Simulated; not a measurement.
Starting structure for the (110) surface of germanium, C on one of 2 surface atoms, no caps (bottom of the slab: built like the top, H on every dangling bond, free).

```xyz
16
Lattice="4.0729 0.0000 0.0000 0.0000 5.7600 0.0000 0.0000 0.0000 30.0000" Properties=species:S:1:pos:R:3 pbc="T T T"
Ge     0.0000     0.0000     9.5315
Ge     2.0365     4.3200     9.5315
Ge     2.0365     2.8800    11.5680
Ge     0.0000     1.4400    11.5680
Ge     0.0000     0.0000    13.6044
Ge     2.0365     4.3200    13.6044
Ge     2.0365     2.8800    15.6409
Ge     0.0000     1.4400    15.6409
Ge     0.0000     0.0000    17.6774
Ge     2.0365     4.3200    17.6774
Ge     2.0365     2.8800    19.7138
Ge     0.0000     1.4400    19.7138
C      0.0000     0.0000    21.7503
Ge     2.0365     4.3200    21.7503
H      0.0000     0.9064     8.2497
H      2.0365     3.4136     8.2497
```

These are PBE (plane waves to 420 eV, PAW) values and carry that method's errors.

Slab: 16 atoms, 13.5 Å thick at the start with caps and adatoms (thin: gaps and levels are the slab's own); k 7x5x1, smearing 0.025 eV, dipole-corrected; 2 atoms held, the rest relaxed; symmetry of the start imposed; no spin (no spin-polarised run to compare, though such a face may carry moments), no spin-orbit, no U. Held atoms (counted from 1): 7, 8.

Task: Which atoms move most when this structure relaxes, how far, and what energy is gained?

Result: the energy falls by 2.20 eV; 1 C–Ge bonds formed. In PBE it lies 0.17 eV a 1x1 cell over the lowest computed structure of the same composition (C on one of 2 atoms under the surface, no caps). Moves over a fifth of the largest (Å, atoms counted from 1):

| atom | Δx | Δy | Δz |
|---|---|---|---|
| C13 | 0.00 | -0.24 | -0.96 |
| Ge14 | 0.00 | 0.54 | -0.41 |

Path of the relaxation:

| step | E − E_final (eV) | largest force component (eV/Å) |
|---|---|---|
| 1 | 2.200 | 2.584 |
| 2 | 1.296 | 1.652 |
| 3 | 0.516 | 1.209 |
| 4 | 0.236 | 0.725 |
| 5 | 0.085 | 0.275 |
| 6 | 0.016 | 0.144 |
| 7 | 0.001 | 0.053 |
| 8 | 0.000 | 0.016 |
